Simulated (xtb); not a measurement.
xtb 6.7.1, GFN2-xTB: Hf(OtBu)3(Cp) (CC(C)(C)[O][Hf+]([O]C(C)(C)C)[O]C(C)(C)C.c1cc[cH-]c1), 53 atoms. The geometry is a generated start, not checked to be a minimum at this level.

```json
{
  "run_flags": "--grad",
  "method": "GFN2-xTB",
  "--acc": "1 (default)",
  "--etemp (K)": "300 (default)",
  "basis_functions": "122",
  "valence_electrons": "122"
}
```

Charge 0 and multiplicity 1 are set for this test and not shown to be the ground state.

One run each on 1 thread. Values of broydamp tried: 0.02, 0.05, 0.1, 0.2, 0.4 (default), 0.6, 0.8, 1.

Problem. Which value of broydamp needs the fewest SCC iterations, and what happens away from it?

Solution. Fewest SCC iterations, within one of each other: 0.1 with 19, 0.2 with 18, 0.4 (default) with 18. The count rises to 28 at 0.02. All converge to one solution.

| broydamp | SCC iterations | end |
|---|---|---|
| 0.02 | 28 | same solution |
| 0.05 | 22 | same solution |
| 0.1 | 19 | same solution |
| 0.2 | 18 | same solution |
| 0.4 (default) | 18 | same solution |
| 0.6 | 21 | same solution |
| 0.8 | 22 | same solution |
| 1 | 24 | same solution |
